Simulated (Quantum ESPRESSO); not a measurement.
## σyy against uniaxial strain in bcc Nb (space group 229): C12 (Quantum ESPRESSO, PBEsol)

```
Nb
1.0
   -1.61097     1.63550     1.63550
    1.61097    -1.63550     1.63550
    1.61097     1.63550    -1.63550
Nb
1
Direct
  0.00000   0.00000   0.00000
```

Method: PBEsol, GBRV 1.5 ultrasoft (PBESOL) pseudopotentials (plane waves; Quantum ESPRESSO). Settings: ecutwfc = 52 Ry; ecutrho = 416 Ry; occupations = smearing; smearing = fermi-dirac; degauss = 0.0036749 Ry; potentials = {Nb: nb_pbesol_v1.uspp.F.UPF}; K_POINTS = automatic 38 38 38 0 0 0; conv_thr = 1e-10 Ry; mixing_beta = 0.7. The cell above is the first row's. The rows stretch one cube axis (x) by the strain ε and hold the other two. Stress is positive in tension. In all rows the k mesh is held.

| ε (%) | σyy (GPa) |
|---|---|
| -1.5 | -1.96 |
| -1.0 | -1.20 |
| -0.5 | -0.46 |
| 0.0 | 0.26 |
| 0.5 | 0.93 |
| 1.0 | 1.59 |
| 1.5 | 2.24 |
| 2.0 | ? |

Task: Using a parabola, estimate the missing σyy at ε = 2.0 from the other rows, showing the fit.

Result: Least squares gives σyy = 0.250 + 1.3979·ε - 0.0500·ε². Residuals (row less fit): -0.001, -0.002, 0.001, 0.010, -0.006, -0.008, 0.006; standard error 0.008 (degrees of freedom: 4). The slope at ε = 0, 1.3979 GPa per cent, gives C12 ≈ 100 × 1.3979 = 140 GPa, for the static lattice. At the withheld row, σyy = 0.250 + 1.3979 × 2.0 - 0.0500 × 2.0² = 2.846 GPa. The calculation gives 2.87 GPa, 0.024 GPa above the prediction (0.5 % of the range of σyy in the table). The row lies outside the fitted rows, so this is an extrapolation. From the scatter of the fitted rows alone, a prediction at this place has a standard error of 0.014 GPa, so the miss is 1.7 times that.

Carrying the step between the two nearest rows on in a straight line would have given 2.89, off by 0.02; series whose last step already gives the withheld value aren't shown. The reference cell has the volume at which an earlier scan in this program and functional put its minimum by a fit. The unstrained cell stands at a pressure of -0.26 GPa, and the constants belong to that pressure. Spin polarisation is off. Without a gap such slopes are sensitive to mesh and smearing. Cutoffs and mesh are single choices, not tested for convergence of this quantity. Series with a scatter that would blur these digits, or in which a gap closes, are not shown. Strain series were run only where this level's volume lies within 10 % of a first guess from the measured size.
